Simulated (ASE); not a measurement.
Li3OBr (antiperovskite; a metastable compound), cell Li24Br8O8, begun in the crystal structure [in the run: it stayed crystalline; mean temperature 309 K (target 300 K)]; MD at a mean temperature of 309 K and a mean pressure of 0.3 GPa, 2.3 ps sampled (in preparation the cell's shape was held).

Nuclei are classical, so zero-point motion is missing.

Question: What first peak of g(Li-O); coordination of O (bonds up to Li-O 2.94 Å); density; Li-O-Li angle does the machine-learned potential CHGNet 0.3.0 run with ASE give?

Answer: 
| Quantity | Value |
|---|---|
| first peak of g(Li-O) | 2.02 Å, height 9.1 |
| coordination of O (bonds up to Li-O 2.94 Å) | 6.00 (6-fold 100 %) |
| density | 2.86 g/cm³ |
| Li-O-Li angle | mean 106°, spread 33°, most frequent near 88° |
